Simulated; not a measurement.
Start of a relaxation of a bare Au wire along [100], 25 atoms a period:

```yaml
crystal:
  lattice:
    - [19.50000, 0.00000, 0.00000]
    - [0.00000, 19.50000, 0.00000]
    - [0.00000, 0.00000, 4.16000]
  atoms:
    - { symbol: Au, position: [0.28667, 0.28667, 0.00000] }
    - { symbol: Au, position: [0.28667, 0.39333, 0.50000] }
    - { symbol: Au, position: [0.28667, 0.50000, 0.00000] }
    - { symbol: Au, position: [0.28667, 0.60667, 0.50000] }
    - { symbol: Au, position: [0.28667, 0.71333, 0.00000] }
    - { symbol: Au, position: [0.39333, 0.28667, 0.50000] }
    - { symbol: Au, position: [0.39333, 0.39333, 0.00000] }
    - { symbol: Au, position: [0.39333, 0.50000, 0.50000] }
    - { symbol: Au, position: [0.39333, 0.60667, 0.00000] }
    - { symbol: Au, position: [0.39333, 0.71333, 0.50000] }
    - { symbol: Au, position: [0.50000, 0.28667, 0.00000] }
    - { symbol: Au, position: [0.50000, 0.39333, 0.50000] }
    - { symbol: Au, position: [0.50000, 0.50000, 0.00000] }
    - { symbol: Au, position: [0.50000, 0.60667, 0.50000] }
    - { symbol: Au, position: [0.50000, 0.71333, 0.00000] }
    - { symbol: Au, position: [0.60667, 0.28667, 0.50000] }
    - { symbol: Au, position: [0.60667, 0.39333, 0.00000] }
    - { symbol: Au, position: [0.60667, 0.50000, 0.50000] }
    - { symbol: Au, position: [0.60667, 0.60667, 0.00000] }
    - { symbol: Au, position: [0.60667, 0.71333, 0.50000] }
    - { symbol: Au, position: [0.71333, 0.28667, 0.00000] }
    - { symbol: Au, position: [0.71333, 0.39333, 0.50000] }
    - { symbol: Au, position: [0.71333, 0.50000, 0.00000] }
    - { symbol: Au, position: [0.71333, 0.60667, 0.50000] }
    - { symbol: Au, position: [0.71333, 0.71333, 0.00000] }
```

The numbers are results of PBE (plane waves to 420 eV, PAW), not measurements. Mesh 1×1×16. No spin polarisation. Isolated but for its images some 11 Å away. An idealised model, cut from the bulk lattice. Values not marked SOC lack spin–orbit coupling. Fermi–Dirac width 0.05 eV. Atoms and the period are free.

Problem. What does it relax into, and how much energy is released?

Solution. The free energy falls by 3.869 eV a period.

```yaml
crystal:
  lattice:
    - [19.50000, 0.00000, 0.00000]
    - [0.00000, 19.50000, 0.00000]
    - [0.00000, 0.00000, 2.80844]
  atoms:
    - { symbol: Au, position: [0.25422, 0.25422, 0.00000] }
    - { symbol: Au, position: [0.23446, 0.37710, 0.50000] }
    - { symbol: Au, position: [0.23275, 0.50000, 0.00000] }
    - { symbol: Au, position: [0.23446, 0.62290, 0.50000] }
    - { symbol: Au, position: [0.25422, 0.74578, 0.00000] }
    - { symbol: Au, position: [0.37710, 0.23446, 0.50000] }
    - { symbol: Au, position: [0.37111, 0.37111, 0.00000] }
    - { symbol: Au, position: [0.36886, 0.50000, 0.50000] }
    - { symbol: Au, position: [0.37111, 0.62889, 0.00000] }
    - { symbol: Au, position: [0.37710, 0.76554, 0.50000] }
    - { symbol: Au, position: [0.50000, 0.23275, 0.00000] }
    - { symbol: Au, position: [0.50000, 0.36886, 0.50000] }
    - { symbol: Au, position: [0.50000, 0.50000, 0.00000] }
    - { symbol: Au, position: [0.50000, 0.63114, 0.50000] }
    - { symbol: Au, position: [0.50000, 0.76725, 0.00000] }
    - { symbol: Au, position: [0.62290, 0.23446, 0.50000] }
    - { symbol: Au, position: [0.62889, 0.37111, 0.00000] }
    - { symbol: Au, position: [0.63114, 0.50000, 0.50000] }
    - { symbol: Au, position: [0.62889, 0.62889, 0.00000] }
    - { symbol: Au, position: [0.62290, 0.76554, 0.50000] }
    - { symbol: Au, position: [0.74578, 0.25422, 0.00000] }
    - { symbol: Au, position: [0.76554, 0.37710, 0.50000] }
    - { symbol: Au, position: [0.76725, 0.50000, 0.00000] }
    - { symbol: Au, position: [0.76554, 0.62290, 0.50000] }
    - { symbol: Au, position: [0.74578, 0.74578, 0.00000] }
```
